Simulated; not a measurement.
Structures of equal composition on the (111)B surface of zinc-blende InP (P plane on top): 2x2 Si adatom at H3; 2x2 Si adatom at T4. The slabs share one bottom face, and each structure is named by its start. These are constructed structures in small cells; real faces may alloy, dewet or reconstruct in larger ones, and not all known structures of the face are among them. Slabs of about 15 Å with all that they carry, Fermi-Dirac smearing of 0.025 eV. Bottom of the slabs: H caps on 3 of 4 sites. Relaxed from the named starts with such symmetry as they have, on meshes of like density; energies extrapolated to zero smearing; no spin-orbit coupling, no U. Spin-polarised runs, if any, are marked in brackets, and their order is one that fits the cell; the others ran without spin.

Host crystal: zinc-blende InP, with a band gap (PBE, scalar-relativistic without spin-orbit coupling).

Computed with r2SCAN, at the PBE geometry (plane waves to 500 eV, PAW), on 3x3x1 k-points, a mesh so coarse that the moment of a slab without a gap is only rough.

Task: Order them by energy per 1x1 cell (lowest first) at the level r2SCAN, at the PBE geometry.

Result: 2x2 Si adatom at H3 (0.000 eV [spin, 0.6 μB a cell], no gap over 0.04 eV on the mesh), 2x2 Si adatom at T4 (0.103 eV (3 P–Si bonds formed) [spin, 1.0 μB a cell], gap 0.42 eV on the mesh)
